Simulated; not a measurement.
**wurtzite GaN: the defect Ta on the Ga site**

Method: PBE, PAW (plane waves to 420 eV). The supercell holds 96 host sites (3×2×2 repeats of a cell of 8 atoms), with a 2×2×2 shifted k-point sampling for the final energies. Site at the start: the Ga site. These values are not converged in cell size to better than tenths of an eV. The semilocal functional narrows the gap, so deep levels can fall outside it. Spin–orbit coupling is left out, which matters for these heavy elements. Each state is the lowest found from its start. The neutral cell was run only without spin polarisation: a triplet of the two electrons that Ta brings beyond Ga wasn't tried, and if it lies lower, E_f is too high.

Formation energies E_f are those of the neutral cell. Chemical conditions: Ga-rich (Δμ(Ga) = 0.00 eV, Δμ(Ta) = -1.44 eV, bounded by epsilon TaN; only phases computed here count, gases as isolated molecules at 0 K); N-rich (Δμ(Ga) = -0.88 eV, Δμ(Ta) = -2.77 eV, bounded by Ta3N5 (Cmcm); only phases computed here count, gases as isolated molecules at 0 K). Reference phases: Ga: alpha gallium, Ta: bcc Ta.

```json
[
 {"charge": "+2", "moment (μB)": "not spin-polarised", "largest move off a lattice site (Å)": "0.08", "E_f, Ga-rich (eV)": "–", "E_f, N-rich (eV)": "–"},
 {"charge": "+1†", "moment (μB)": "quenched", "largest move off a lattice site (Å)": "0.07", "E_f, Ga-rich (eV)": "–", "E_f, N-rich (eV)": "–"},
 {"charge": "0", "moment (μB)": "not spin-polarised", "largest move off a lattice site (Å)": "0.07", "E_f, Ga-rich (eV)": "3.48", "E_f, N-rich (eV)": "3.92"},
 {"charge": "−1", "moment (μB)": "1.0", "largest move off a lattice site (Å)": "0.16", "E_f, Ga-rich (eV)": "–", "E_f, N-rich (eV)": "–"}
]
```

† Not settled in this cell, so no level is given: charge +1: a level filled in part.

Starting moments that weren't kept: charge +1 began with 1 μB and ended with 0.0.
